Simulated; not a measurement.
# What a P vacancy does to ZnSiP2

Start from a 16-atom supercell of ZnSiP2 in the chalcopyrite structure (space group I-42d, No. 122; a = 5.419 Å, c = 10.539 Å) at its relaxed geometry.

The change: one P atom is removed, atoms relaxed at fixed cell.

The values are results of PBE (PAW; 420 eV plane waves; no spin-orbit coupling), not measurements. Settings: 3×4×4 k-points, 0.01 eV Fermi–Dirac smearing.

The pressure goes from zero to -0.8 GPa and the energy gained by relaxation is 0.30 eV.

Final structure:

```
CELL_PARAMETERS angstrom
     -5.41869     5.41869     0.00000
      2.70935     2.70935     5.26972
      2.70935     2.70935    -5.26972
ATOMIC_POSITIONS crystal
  Zn 0.25345 0.50680 0.01670
  Zn 0.71533 0.98234 0.51735
  Zn 0.00394 0.97824 0.94353
  Zn 0.50717 0.51111 0.49839
  Si 0.75469 0.51131 0.00505
  Si 0.22445 0.01752 0.49499
  Si 0.01474 0.46462 0.48727
  Si 0.50019 0.00172 0.00770
  P  0.51080 0.63646 0.88587
  P  0.99788 0.60515 0.85938
  P  0.48386 0.12588 0.37329
  P  0.77499 0.61636 0.36906
  P  0.26425 0.12414 0.86718
  P  0.24270 0.64240 0.39574
  P  0.74292 0.14230 0.89484
```

In so small a cell the defect repeats every few ångströms: this is an ordered compound, not a dilute defect. The mesh was chosen for an insulator and is coarse for the gapless case. The atoms started on their perfect-crystal sites; this cell with the vacancy has no symmetry (P1) even then, so none held the relaxation back, though another minimum may exist. Starting moments died away, wholly or in part, for P vacancy; another magnetic solution may exist. The defect cell is spin-polarised and ends with 0.0 μB.
